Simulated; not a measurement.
AlSb under load (space group Imm2), the program with r2SCAN with spin-orbit coupling, rigid bands. Condition of this run: uniaxial stress along [110] of 1 GPa (compression positive) (the target of the relaxation). Band gap 1.23 eV, N_c = 2.85e19 cm⁻³ and N_v = 5.52e18 cm⁻³ at 300 K, conductivity masses along x (a = (-0.02, 3.07, 3.10) Å; b = (3.07, -0.02, 3.10) Å; c = (3.05, 3.05, 0.00) Å) of 0.418 mₑ (electrons) and 0.309 mₑ (holes). Take k_BT = 0.02585 eV.

### Question
Find the intrinsic carrier density and the intrinsic Fermi level.

### Answer
n_i = √(N_c N_v) exp(−E_g/2k_BT) = 1.25e19 × exp(−23.79) = 5.8e8 cm⁻³. The level lies (k_BT/2) ln(N_v/N_c) = -21 meV from mid-gap (positive towards the conduction band). Each 0.1 eV added to the gap lowers n_i by a factor of 6.9.

### Question
What built-in voltage has an abrupt junction with N_A = 1e16 and N_D = 1e17 cm⁻³, all dopants ionised?

### Answer
V_bi = E_g/e − (k_BT/e) ln(N_c N_v/(N_A N_D)) = 1.23 − 0.02585 × 11.97 = 0.92 V, for the computed gap.

### Question
What thermal injection velocity √(2k_BT/πm) limits a ballistic channel along the direction named?

### Answer
8.32e6 cm/s for electrons and 9.68e6 cm/s for holes, a ratio of √(m_h/m_e) = 0.860, for dilute carriers.

Rigid bands with the computed gap; masses take one relaxation time for all states.
